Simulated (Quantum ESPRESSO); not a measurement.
Output of a Quantum ESPRESSO run (abridged):

```
     G-vector sticks info
     --------------------
     sticks:   dense  smooth     PW     G-vecs:    dense   smooth      PW
     Sum        2817    1407    415                69609    24617    4041

     bravais-lattice index     =            9
     lattice parameter (alat)  =      11.2731  a.u.
     unit-cell volume          =     515.4225 (a.u.)^3
     number of atoms/cell      =            7
     number of atomic types    =            2
     number of electrons       =        60.00
     number of Kohn-Sham states=           36
     kinetic-energy cutoff     =      50.0000  Ry
     charge density cutoff     =     400.0000  Ry
     scf convergence threshold =      1.0E-09
     mixing beta               =       0.7000
     number of iterations used =            8  plain     mixing
     Exchange-correlation= SLA  PW   PSX  PSC
                           (   1   4  10   8   0   0   0)

     crystal axes: (cart. coord. in units of alat)
               a(1) = (   0.500000   0.697131   0.000000 )
               a(2) = (  -0.500000   0.697131   0.000000 )
               a(3) = (   0.000000   0.000000   0.516083 )

     reciprocal axes: (cart. coord. in units 2 pi/alat)
               b(1) = (  1.000000  0.717225 -0.000000 )
               b(2) = ( -1.000000  0.717225  0.000000 )
               b(3) = (  0.000000 -0.000000  1.937674 )

     ./ti_pbesol_v1.4.uspp.F.UPF
     Pseudo is Ultrasoft + core correction, Zval = 12.0
     Using radial grid of  851 points,  6 beta functions with:
     Q(r) pseudized with  6 coefficients,  rinner =    1.000   1.000   1.000
                                                       1.000   1.000

     ./o_pbesol_v1.2.uspp.F.UPF
     Pseudo is Ultrasoft + core correction, Zval =  6.0
     Using radial grid of  737 points,  5 beta functions with:
     Q(r) pseudized with  8 coefficients,  rinner =    0.900   0.900   0.900
   [... lines left out ...]
         1        Ti     tau(   1) = (  0.0000000  0.0000000 -0.5000000  )
         2        Ti     tau(   2) = ( -0.5000000 -0.0000000  0.0000000  )
         3        Ti     tau(   3) = (  0.0000000  0.5000000  0.0000000  )
         4        O      tau(   4) = ( -0.7650000  0.7650000  0.0000000  )
         5        O      tau(   5) = ( -0.2350000  0.2350000  0.0000000  )
         6        O      tau(   6) = ( -0.2571300  0.7428700 -0.5000000  )
         7        O      tau(   7) = ( -0.7428700  0.2571300 -0.5000000  )

     number of k points=    45  Fermi-Dirac smearing, width (Ry)=  0.0073
                       cart. coord. in units 2pi/alat
        k(    1) = (   0.0000000   0.0000000   0.0000000), wk =   0.0100000
        k(    2) = (   0.0000000   0.0000000   0.2422093), wk =   0.0200000
        k(    3) = (   0.0000000   0.0000000   0.4844186), wk =   0.0200000
   [... 42 lines left out ...]

     Dense  grid:    69609 G-vectors     FFT dimensions: (  64,  64,  40)

     Smooth grid:    24617 G-vectors     FFT dimensions: (  45,  45,  27)

     Initial potential from superposition of free atoms

     starting charge      56.9999, renormalised to      60.0000

     negative rho (up, down):  2.243E-03 0.000E+00
     Self-consistent Calculation

     iteration #  1     ecut=    50.00 Ry     beta= 0.70
     Davidson diagonalization with overlap

---- Real-time Memory Report at c_bands before calling an iterative solver
           267 MiB given to the printing process from OS
           123 MiB allocation reported by mallinfo(arena+hblkhd)
------------------
     ethr =  1.00E-02,  avg # of iterations =  2.0

     Threshold (ethr) on eigenvalues was too large:
     Diagonalizing with lowered threshold

     Davidson diagonalization with overlap

---- Real-time Memory Report at c_bands before calling an iterative solver
           352 MiB given to the printing process from OS
           142 MiB allocation reported by mallinfo(arena+hblkhd)
------------------
     ethr =  9.69E-04,  avg # of iterations =  2.0

     negative rho (up, down):  2.517E-03 0.000E+00

     total energy              =    -486.91229169 Ry
     estimated scf accuracy    <       0.61159999 Ry

     iteration #  2     ecut=    50.00 Ry     beta= 0.70
     Davidson diagonalization with overlap

   [... lines left out ...]
     estimated scf accuracy    <       1.65413415 Ry

   [... 9 blocks of this kind left out ...]

     iteration # 13     ecut=    50.00 Ry     beta= 0.70
     Davidson diagonalization with overlap

---- Real-time Memory Report at c_bands before calling an iterative solver
           365 MiB given to the printing process from OS
           153 MiB allocation reported by mallinfo(arena+hblkhd)
------------------
     ethr =  1.99E-11,  avg # of iterations =  4.8

     negative rho (up, down):  1.559E-03 0.000E+00

     total energy              =    -487.21881434 Ry
     estimated scf accuracy    <          2.6E-09 Ry

     iteration # 14     ecut=    50.00 Ry     beta= 0.70
     Davidson diagonalization with overlap

---- Real-time Memory Report at c_bands before calling an iterative solver
           365 MiB given to the printing process from OS
           153 MiB allocation reported by mallinfo(arena+hblkhd)
------------------
     ethr =  4.37E-12,  avg # of iterations =  3.2

     negative rho (up, down):  1.559E-03 0.000E+00
     End of self-consistent calculation

          k = 0.0000 0.0000 0.0000 (  3077 PWs)   bands (ev):

   -44.9793 -44.9335 -44.7443 -21.7143 -21.5751 -21.3607 -21.2654 -21.1838
   -21.1721 -21.0918 -21.0623 -20.9263  -7.8080  -6.8523  -6.6218  -5.9920
     4.5307   5.0486   6.1268   6.3655   6.4478   7.1387   7.6097   7.7912
     8.0400   9.0154   9.0741   9.3794  10.7277  12.5978  13.0691  13.4105
    13.7969  14.1453  14.3219  14.4212

     occupation numbers
     1.0000   1.0000   1.0000   1.0000   1.0000   1.0000   1.0000   1.0000
     1.0000   1.0000   1.0000   1.0000   1.0000   1.0000   1.0000   1.0000
     1.0000   1.0000   1.0000   1.0000   1.0000   1.0000   1.0000   1.0000
     1.0000   1.0000   1.0000   1.0000   1.0000   0.9864   0.3951   0.0210
     0.0005   0.0000   0.0000   0.0000

          k = 0.0000 0.0000 0.2422 (  3073 PWs)   bands (ev):

   -44.9742 -44.9301 -44.7420 -21.6902 -21.5522 -21.3531 -21.3062 -21.2088
   -21.1787 -21.1160 -21.1012 -20.9390  -7.6851  -6.7834  -6.6855  -6.0304
     4.7475   5.2324   6.1473   6.4210   6.5188   7.0524   7.2302   7.6519
     7.7784   8.5831   8.8237   9.3256  11.2257  12.6983  13.1078  13.6200
    14.1084  14.1597  14.2913  14.4838

     occupation numbers
     1.0000   1.0000   1.0000   1.0000   1.0000   1.0000   1.0000   1.0000
     1.0000   1.0000   1.0000   1.0000   1.0000   1.0000   1.0000   1.0000
     1.0000   1.0000   1.0000   1.0000   1.0000   1.0000   1.0000   1.0000
     1.0000   1.0000   1.0000   1.0000   1.0000   0.9638   0.3072   0.0026
     0.0000   0.0000   0.0000   0.0000

   [... 43 blocks of this kind left out ...]

     the Fermi energy is    13.0265 ev

!    total energy              =    -487.21881434 Ry
     estimated scf accuracy    <          2.0E-10 Ry
     smearing contrib. (-TS)   =      -0.00839611 Ry
     internal energy E=F+TS    =    -487.21041824 Ry

     The total energy is F=E-TS. E is the sum of the following terms:
     one-electron contribution =    -166.08431400 Ry
     hartree contribution      =     112.60031641 Ry
     xc contribution           =     -82.54210024 Ry
     ewald contribution        =    -351.18432040 Ry

     convergence has been achieved in  14 iterations

     negative rho (up, down):  1.559E-03 0.000E+00

     Forces acting on atoms (cartesian axes, Ry/au):

     atom    1 type  1   force =     0.00000000    0.00000000    0.00000000
     atom    2 type  1   force =     0.00000000    0.00000000    0.00000000
     atom    3 type  1   force =     0.00000000    0.00000000    0.00000000
     atom    4 type  2   force =    -0.02232323    0.00000000   -0.00000000
     atom    5 type  2   force =     0.02232323    0.00000000   -0.00000000
     atom    6 type  2   force =     0.00000000    0.01715263    0.00000000
     atom    7 type  2   force =     0.00000000   -0.01715263    0.00000000

     Total force =     0.039813     Total SCF correction =     0.000027

     negative rho (up, down):  1.559E-03 0.000E+00
          total   stress  (Ry/bohr**3)                   (kbar)     P=     -171.90
  -0.00101643   0.00000000   0.00000000         -149.52        0.00        0.00
   0.00000000  -0.00123170   0.00000000            0.00     -181.19        0.00
   0.00000000   0.00000000  -0.00125762            0.00        0.00     -185.00

   JOB DONE.
```

**Question.** Write an input that gives this output.

**Answer.** Other spellings and defaults could give the same log, and not every line can be read from it. The input that was run (DFT, PBEsol, plane waves, GBRV 1.5 ultrasoft (PBESOL) pseudopotentials):

```fortran
&control
  calculation = 'scf',
  prefix = 'Ti3O4',
  outdir = './work',
  pseudo_dir = './',
  verbosity = 'high',
  tprnfor = .true.,
  tstress = .true.,
/
&system
  ibrav = 9,
  celldm(1) = 11.27309695,
  celldm(2) = 1.3942622420,
  celldm(3) = 0.5160825659,
  nat = 7,
  ntyp = 2,
  ecutwfc = 50,
  ecutrho = 400,
  occupations = 'smearing',
  smearing = 'fd',
  degauss = 0.0073499,
/
&electrons
  conv_thr = 1.0d-9,
  mixing_beta = 0.7,
/
ATOMIC_SPECIES
Ti    47.8670  ti_pbesol_v1.4.uspp.F.UPF
O     15.9990  o_pbesol_v1.2.uspp.F.UPF
ATOMIC_POSITIONS angstrom
Ti    0.00000000    0.00000000   -1.53933650
Ti   -1.49136650   -2.07935600    0.00000000
Ti   -1.49136650    2.07935600    0.00000000
O    -4.56358149    0.00000000    0.00000000
O    -1.40188451    0.00000000    0.00000000
O    -2.98273300    2.02005277   -1.53933650
O    -2.98273300   -2.02005277   -1.53933650
K_POINTS automatic
5 5 8  0 0 0
```

The starting cell comes from a database of computed structures (which also holds hypothetical and non-ambient phases and stackings), without a prior relaxation at this level. Its lattice was rescaled by a random factor within 2.5 % of one. Spin polarisation is off, so a magnetic state, if there is one, cannot be reached. With a pressure of about -17 GPa the cell is away from its equilibrium volume at this level.
